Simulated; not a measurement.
Y: 6 layers

The reference is Y in the hcp (Mg type) structure (space group P6_3/mmc, No. 194; a = 3.656 Å, c = 5.679 Å). Axes: x lies along a and z along c of the hexagonal cell.

One thing is altered: a free-standing slab of 6 layers (6 atoms, 1 a layer) is cut normal to the z axis, with 15 Å of vacuum and the in-plane cell held at bulk.

Calculations: PBE (plane waves to 420 eV, PAW, no spin-orbit coupling). Settings: 15×15×1 k-points, 0.05 eV Fermi–Dirac smearing, for the changed cell.

| quantity | base | changed | shift |
|---|---|---|---|
| shortest interatomic distance | 353.8 pm | 348.2 pm | -5.6 pm |
| band gap | zero | zero | – |
| excess energy per area of both faces (slab less bulk energy over the cell's area: twice a surface energy) (uncertain by up to 0.08 J/m²) | – | 2.0 J/m² | – |
| thickness between the outermost nuclei | – | 14.10 Å | – |
| change of the spacing d12 from its bulk value of 2.839 Å | – | -2.5 % | – |
| change of the spacing d23 from its bulk value of 2.839 Å | – | +0.8 % | – |

Slab and bulk use different k-meshes, which limits the precision of the excess energy. No phonon test of stability was made. The final runs are not spin-polarised.

The program is a quantum-chemistry and plane-wave code.
